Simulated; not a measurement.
Base system: LaOF (space group P4/nmm, No. 129; a cell from a computed database, its experimental status unchecked).

```yaml
crystal:
  lattice:
    - [4.04007, 0.00000, 0.00000]
    - [0.00000, 4.04007, 0.00000]
    - [0.00000, 0.00000, 5.77791]
  atoms:
    - { symbol: La, position: [0.50000, 0.00000, 0.71610] }
    - { symbol: La, position: [0.00000, 0.50000, 0.28390] }
    - { symbol: O, position: [0.00000, 0.00000, 0.50000] }
    - { symbol: O, position: [0.50000, 0.50000, 0.50000] }
    - { symbol: F, position: [0.50000, 0.50000, 0.00000] }
    - { symbol: F, position: [0.00000, 0.00000, 0.00000] }
```

Cartesian axes are those of the cell as printed.

Computed with Kohn–Sham DFT with the PBEsol functional, run with PAW and 420 eV plane waves, without spin-orbit coupling.

Now apply this change: every lattice vector is stretched by 0.64 %; the atoms relax in the strained cell.

Q: Predict the stress tensor and what it implies for the stiffness.

A: Stress of the strained cell less that of the base (GPa, compression positive):
```
  -2.17    0.00    0.00
   0.00   -2.17    0.00
   0.00    0.00   -2.04
```

Then B = −ΔP/(ΔV/V₀) with ΔV/V₀ = 0.0193 gives secant stiffness values (nonlinear terms included at this strain): B (at held cell shape, above the free-shape value) ≈ 110 GPa.

No phonon test of stability was made.
